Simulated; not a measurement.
Cell and atoms of amorphous Ge$_{19}$Se$_{36}$O$_{2}$:

```xyz
57
Lattice="11.9136 -0.2171 -0.4106 -0.2171 11.4129 0.8283 -0.4106 0.8283 11.5498" Properties=species:S:1:pos:R:3 pbc="T T T"
Ge     7.9472     2.7862     9.6877
Ge     3.1709     2.8765     4.5526
Ge     8.5180     3.4257     0.7135
Ge    10.9858     3.0337    10.6223
Ge     7.0653     1.1342     5.6171
Ge     1.9899     5.5401    11.0680
Ge    10.5482     7.0774     7.9021
Ge     2.9241    11.1309     7.5321
Ge     0.9442    10.5015     1.3149
Ge    10.5999    11.1597     5.5381
Ge     0.3351     0.7337     8.6786
Ge     4.1315     8.4411    10.1810
Ge     4.6093     2.3513     1.7066
Ge     8.2163     6.8657     1.4911
Ge    10.5203     3.5325     6.6099
Ge     8.3238     7.4999     5.4404
Ge     4.9939     7.5608     6.8420
Ge    11.3120     5.7114     4.0528
Ge     6.7301    10.7599     8.9886
Se     9.6960     1.0913     6.5255
Se     8.0321     5.1638    10.0517
Se     6.1780     7.8827     8.9554
Se     9.0747    10.4102    11.4348
Se     7.4579     1.2926     0.3011
Se     3.0191     8.8017     6.5588
Se     0.6719    10.0983    10.8430
Se     6.1229     8.0229     4.7650
Se     1.1871     2.1282    11.1860
Se     7.1984     4.7880     2.1673
Se    10.6059    10.3853     1.7982
Se     1.5236     6.4609     1.0224
Se     2.2084     2.7514     2.3953
Se     4.4560     5.2253     7.0891
Se    10.2795     3.5905     4.1730
Se    10.8200     2.9813     1.2686
Se     8.5430     5.6821     6.9611
Se     4.0069     4.3107    11.0123
Se     9.4466     8.0700    11.2757
Se     0.3167     6.6116     6.5207
Se     6.6057     8.6731     1.3218
Se     1.4855     3.0181     6.2819
Se     9.2847     9.2099     6.8015
Se     2.6205    10.1756     2.9765
Se     1.5331     6.2829     3.3620
Se     9.7463     7.5678     3.4136
Se     0.5032    10.4399     7.4852
Se     2.7484     1.9553     7.9636
Se     4.1121    10.8302     9.7570
Se     0.1134     4.8372     9.5789
Se     4.6197     7.3873     1.0284
Se     6.4225     2.2362     8.0134
Se     4.2161     0.7128     4.7719
Se     2.2993     7.2241     9.2989
Se     4.9841     4.4585     4.9102
Se     4.2065    11.3233     1.6611
O      6.5262    10.8921     7.1832
O      9.6820     2.2095     9.6455
```

Calculation: PBE-D3(BJ), scalar-relativistic without spin-orbit coupling (plane waves to 420 eV, PAW).

It comes from a melt-quench run on a machine-learned potential (CHGNet), relaxed afterwards by DFT. O atoms were pushed apart under 1.9 Å during the dynamics, to hinder bonds among them. The hot cell started wider than the set density and was brought back towards it in steps. It is the lowest in DFT energy of 3 quenches. It is a model cell: composition and starting density were chosen by hand, and all elements were melted together. The geometry includes D3(BJ) dispersion. Its density started from a set value of 4.24 and ended at 4.53 g/cm³. Cooling (nominally 150 K/ps over its main leg) ran many orders faster than in experiment, which tends to leave more defects and strain. One small periodic cell is one sample of the glass; other quenches scatter about these values. Volume and shape were free in the relaxation.

Neighbours within Ge-Ge 2.81 Å, Ge-Se 2.81 Å, Ge-O 2.23 Å, Se-Se 2.81 Å, Se-O 2.23 Å, O-O 1.58 Å count as bonded. Two Ge or Se atoms that share two O atoms don't count as bonded, nor two that share one O unless they lie closer than Ge-Ge 2.57 Å, Ge-Se 2.57 Å, Se-Se 2.57 Å.

**Question.** Give the coordination numbers, mean bond lengths and angles.

**Answer.** 
```json
{
  "Mean coordination of Ge by O alone": "0.21 (15 with 0, 4 with 1); 64 bonds to Se besides",
  "Mean coordination of Se by O alone": "0.00 (36 with 0); 78 bonds to Ge or Se besides, Se-Se bonds counted from both ends",
  "Mean coordination of O": "2.00 (2 with 2)",
  "Mean Ge-Se bond": "2.476 Å (spread 0.111 Å, 64 counted)",
  "Mean Se-Se bond": "2.364 Å (spread 0.012 Å, 7 counted)",
  "Mean Ge-O bond": "1.829 Å (spread 0.007 Å, 4 counted)",
  "Bond angle at Ge": "mean 105.5°, spread 13.7°",
  "Bond angle at Se": "mean 100.3°, spread 12.5°"
}
```

**Question.** Which atoms depart from the most common coordination of their element?

**Answer.** Ge5 has 3 (O56 1.84 Å, Se51 2.71 Å, Se20 2.78 Å); Ge7 has 3 (Se39 2.55 Å, Se36 2.62 Å, Se42 2.71 Å); Ge8 has 5 (Se52 2.42 Å, Se46 2.52 Å, Se25 2.53 Å, Se48 2.54 Å, Se47 2.60 Å); Ge10 has 3 (Se20 2.52 Å, Se46 2.56 Å, Se42 2.67 Å); Ge11 has 3 (Se26 2.51 Å, Se46 2.67 Å, Se47 2.80 Å); Ge13 has 3 (Se37 2.52 Å, Se32 2.53 Å, Se55 2.60 Å); Ge15 has 2 (Se34 2.45 Å, Se20 2.58 Å); Ge19 has 2 (O56 1.82 Å, Se48 2.73 Å; Se22 at 2.93 Å just beyond); Se20 has 3 (Ge10 2.52 Å, Ge15 2.58 Å, Ge5 2.78 Å); Se42 has 3 (Ge16 2.39 Å, Ge10 2.67 Å, Ge7 2.71 Å); Se45 has 3 (Ge16 2.48 Å, Ge18 2.51 Å, Ge14 2.56 Å); Se46 has 3 (Ge8 2.52 Å, Ge10 2.56 Å, Ge11 2.67 Å); Se47 has 3 (Se41 2.36 Å, Ge8 2.60 Å, Ge11 2.80 Å); Se48 has 3 (Ge12 2.43 Å, Ge8 2.54 Å, Ge19 2.73 Å).
